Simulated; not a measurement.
```xyz
2
Lattice="12.5000 0.0000 0.0000 0.0000 11.0000 0.0000 0.0000 0.0000 2.5471" Properties=species:S:1:pos:R:3 pbc="T T T"
V      5.3909     5.5000     0.0000
V      7.1091     5.5000     1.2735
```

The numbers are results of PBE (plane waves to 420 eV, PAW), not measurements. Mesh 1×1×82. Collinear spin, started with parallel moments, which vanish. It repeats along c; a and b span vacuum. A model structure. Only distortions within the start's symmetry and period were free. Pairing along the axis, which can open a gap, is among the distortions not tried.

**Question.** Say what this body is, and give its properties.

**Answer.** Free zigzag chain of V atoms. A hypothetical model.
```
Item                                                                                                                Result
--------------------------------------------------------------------  ----------------------------------------------------
PBE gap                                                                                               none (under 0.01 eV)
crossings of the Fermi level between Γ and the zone edge (49 points)  4, each for both spins (ideal conductance 4 × 2e²/h)
```
